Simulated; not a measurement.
# The (111) surface of TiAl3 in its 1x1 cell (cut with top plane Al + Ti, bottom plane 2 Al), outermost plane spacing 0.65 Å in the ideal cut

All values below come from PBE (plane waves to 420 eV, PAW).

Set-up: 36 atoms, Al27Ti9, 11.0 Å thick at the start; mesh 7x4x1; 0.1 eV smearing; dipole correction on; all atoms relaxed; held to the part of the start's symmetry that mesh and held atoms allow; no spin, no spin-orbit, no U.

```json
{
  "work_function_of_the_top_face": "4.12 eV",
  "energy_released_by_relaxation": "0.45 eV",
  "cost": "very roughly 18 core-minutes"
}
```
